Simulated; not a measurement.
The reference is ZnCu$_{2}$SnS$_{4}$ (space group I-4, No. 82; a = 5.374 Å, c = 10.754 Å). Axes: x, y, z lie along a, b, c of the conventional cell.

Now apply this change: uniaxial stress, 1 GPa compression along x, with the cell and atoms free to relax against it.

Levels (PAW, earlier PAW set): PBEsol (420 eV, no spin-orbit coupling); r2SCAN (500 eV, no spin-orbit coupling).

The geometry is relaxed with PBEsol.

```
Property                    Value
--------------------  -----------
PBEsol band gap           0.12 eV
PBEsol gap character  direct at Γ
PBEsol pressure          0.33 GPa
```

Q: How does going to r2SCAN change the band gap, gap character and pressure?

A: The band gap increases by 0.34 eV, from 0.12 eV to 0.46 eV; the gap character remains direct at Γ; the pressure increases by 1.553 GPa to 1.89 GPa.

Single points use the geometry relaxed with PBEsol. Their cutoffs differ, which shifts pressures a little. Load acts through the strain it causes; cell and atoms are relaxed under it. Stability under load was not tested beyond the relaxation. All final runs are without spin polarisation. The zero or small gap of ZnCu2SnS4 can change with the level of theory. k-point labels follow each cell's own Brillouin zone.
